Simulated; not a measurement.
**Element substitutions in CsGeBr3**

Base system: CsGeBr₃ in the cubic perovskite structure (space group Pm-3m, No. 221; a = 5.6096 Å; a cell from a computed database, its experimental status unchecked).

Each row replaces one element on all its sites; cell and atoms are relaxed.

Levels (PAW, earlier PAW set): PBE (420 eV, without spin-orbit coupling); r2SCAN (500 eV, without spin-orbit coupling).

The base cell above is that of PBE; each level relaxes its own structures.

```json
[
 {"case": "Br → F", "band gap, PBE": "2.05 eV", "band gap, r2SCAN": "(withheld)"},
 {"case": "Br → As", "band gap, PBE": "zero", "band gap, r2SCAN": "zero"},
 {"case": "Cs → Na", "band gap, PBE": "0.51 eV", "band gap, r2SCAN": "(withheld)"}
]
```

### Question
Complete the table.

### Answer

- Br → F, band gap, r2SCAN: 2.10 eV
- Cs → Na, band gap, r2SCAN: 0.47 eV

The two levels differ by at most about 0.06 eV. They put the cases in the same order.

Stability against distortions was not tested. As relaxed here, CsGeF3, CsGeAs3 and NaGeBr3 are hypothetical phases, not in the database extracts checked. All final runs are without spin polarisation. Many cubic perovskites are stable only at high temperature; tilts and polar distortions were not tested.
